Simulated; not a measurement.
Cost and result by functional for the surface energy of the (110) surface of alpha cristobalite (a metastable polymorph) in its 1x1 cell (cut with top plane 2 O, bottom plane 2 O), outermost plane spacing 0.28 Å in the ideal cut, in the program (plane waves, PAW). Single points on the PBE structure, on one kind of machine; costs are rough ratios of the slab run's core time (references not counted) to the cheapest single point. r2SCAN's cost holds its higher cutoff (500 against 420 eV). Differences are taken against HSE06 for comparison alone: no measured value is at hand, so the table doesn't rank accuracy. HSE06 ran on a coarser k-mesh (2x2x1), which lowers its cost; the mesh's effect on its surface energy wasn't tested.

Model: 42-atom slab, O28Si14, 12.0 Å thick at the start, 4x4x1 mesh, Fermi-Dirac 0.025 eV, dipole correction, all atoms relaxed; symmetry of the start imposed; no spin, no spin-orbit, no U. These notes are the PBE run's. In it the outermost O atoms drew together into peroxide-like O–O pairs, leaving Si atoms with cut bonds beside them. Structures of lower symmetry, in which O could bridge to those Si atoms, weren't tried, so the surface energies belong to this symmetry-held surface and are likely well above those of a reconstructed one.

```tsv
functional	relative cost	surface energy (J/m²)	less HSE06 (J/m²)
RPBE	1	2.62	-0.41
LDA	1	3.11	0.07
PBEsol	1	2.90	-0.13
r2SCAN	2	3.12	0.08
HSE06	20	3.04	0.00
PBE (the relaxed run's value)	–	2.77	-0.26
```

The values span 0.49 J/m², while the single points' costs differ by a factor of roughly 20. Differences are of unrounded values.

The program is a quantum-chemistry and plane-wave code.
